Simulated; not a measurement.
# Several settings converged on a (100) slab of CaO (cut from a parent of space group no. 225; 8 atoms in the cell)

```xyz
8
Lattice="3.4114 0.0000 0.0000 -3.4114 3.4114 0.0000 0.0000 0.0000 21.2366" Properties=species:S:1:pos:R:3 pbc="T T T"
Ca     0.0000     0.0000     9.4122
Ca    -1.7057     1.7057     7.0000
Ca     0.0000     0.0000    14.2366
Ca    -1.7057     1.7057    11.8244
O      0.0000     0.0000     7.0000
O     -1.7057     1.7057     9.4122
O      0.0000     0.0000    11.8244
O     -1.7057     1.7057    14.2366
```

Base method: PBE (plane waves, PAW).

Base settings: basis.ecutwfc = 420 eV; kpoints.mp_grid.grid = 9 9 1; hamiltonian.xc = pbe; hamiltonian.pseudopotentials = {kind: paw} (the program's default PAW files); scf.occupations.method = fermi_dirac; scf.occupations.width = 0.02 eV.

The count of work is k-points × plane waves × bands × iterations; it is no time. Core times come from one kind of shared machine, to one figure; runs under 30 s give none.

**The vacuum**

The mesh stays at the base's, so the ladder's end is converged at best in this setting alone.

Only quantities that move along the ladder and can be compared are tabulated.

```tsv
vacuum between outermost atoms (Å)	free energy less the last step's (meV/atom)	largest difference of a force vector from the last step's (eV/Å)	gap on the mesh (eV)	count of work / last
3.0	-65.49	0.472	3.674	0.28
4.0	-13.43	0.151	2.943	0.35
5.0	-1.78	0.023	2.620	0.38
6.0	-0.03	0.009	2.564	0.41
7.0	0.10	0.004	2.589	0.43
8.0	0.05	0.002	2.653	0.47
10.0	0.01	0.000	2.798	0.46
12.0	-0.01	0.000	2.882	0.52
14.0	0.00	0.000	2.918	0.57
17.0	-0.01	0.000	2.934	0.65
20.0	-0.01	0.000	2.937	0.73
25.0	0.00	0.000	2.938	0.87
30.0	0.00	0.000	2.938	1.0
```

Smallest vacuum between outermost atoms (Å) that holds the free energy within 1 meV/atom of the last step, with all finer ones: 6.0, at 0.41 of the last step's count of work; the step before is off by 1.8 meV/atom.

Smallest vacuum between outermost atoms (Å) that holds the gap on the mesh within 0.01 eV of the last step, with all finer ones: 17.0; the step before is off by 0.020 eV.

Smallest vacuum between outermost atoms (Å) that holds the forces within 0.02 eV/Å of the last step, with all finer ones: 6.0, at 0.41 of the last step's count of work; the step before is off by 0.023 eV/Å.

**The plane-wave cutoff**

The mesh stays at the base's, so the ladder's end is converged at best in this setting alone.

Only quantities that move along the ladder and can be compared are tabulated.

| basis.ecutwfc | free energy less the last step's (meV/atom) | largest difference of a force vector from the last step's (eV/Å) | gap on the mesh (eV) | count of work / last |
|---|---|---|---|---|
| 210 eV | 3093.71 | 0.191 | 2.647 | 0.16 |
| 250 eV | 994.71 | 0.129 | 2.868 | 0.19 |
| 295 eV | 265.41 | 0.020 | 2.922 | 0.24 |
| 355 eV | 39.32 | 0.002 | 2.914 | 0.32 |
| 420 eV | 3.03 | 0.001 | 2.918 | 0.36 |
| 505 eV | 0.40 | 0.000 | 2.919 | 0.47 |
| 630 eV | 0.17 | 0.000 | 2.918 | 0.65 |
| 840 eV | 0.00 | 0.000 | 2.918 | 1.0 |

Coarsest basis.ecutwfc that holds the free energy within 1 meV/atom of the last step, with all finer ones: 505 eV; the step before is off by 3.0 meV/atom.

Coarsest basis.ecutwfc that holds the forces within 0.01 eV/Å of the last step, with all finer ones: 355 eV, at 0.32 of the last step's count of work; the step before is off by 0.020 eV/Å.

Coarsest basis.ecutwfc that holds the gap on the mesh within 0.02 eV of the last step, with all finer ones: 295 eV, at 0.24 of the last step's count of work; the step before is off by 0.050 eV.

**The depth of the relaxed slab**

On a (100) slab of CaO (cut from a parent of space group no. 225; 4 atoms in the cell), and deeper slabs.

In this ladder: relax = atoms; relax.f_tol = 0.02 eV/Å.

Surface energy = (E_slab − N e_bulk)/2A, with e_bulk from the bulk crystal on its finest mesh (364 k-points); errors per atom of slab and bulk, whose meshes differ, grow with N.

The mesh stays at the base's, so the ladder's end is converged at best in this setting alone.

Only quantities that move along the ladder and can be compared are tabulated.

| atoms | surface energy (J/m²) | gap on the mesh (eV) | relaxation steps | core time / last (rough) |
|---|---|---|---|---|
| 4 | 0.623 | 2.593 | 5 | – |
| 12 | 0.640 | 2.950 | 4 | 0.4 |
| 16 | 0.640 | 2.967 | 4 | 0.7 |
| 20 | 0.640 | 2.970 | 4 | 1 |

Smallest size that holds the surface energy within 0.01 J/m² of the last step, with all finer ones: 12, at about 0.4 of the last step's time; the step before is off by 0.017 J/m².

Smallest size that holds the gap on the mesh within 0.1 eV of the last step, with all finer ones: 12, at about 0.4 of the last step's time; the step before is off by 0.38 eV.

On the base run: the starting cell has typed, rounded lattice constants, without a prior relaxation at this level. The slab is cut from that crystal, and its faces are unrelaxed. Its lattice was rescaled by up to half a per cent. Spin polarisation is off, though cut faces can carry moments; a gap of a slab can lie between surface states.

Keys are those of the program.
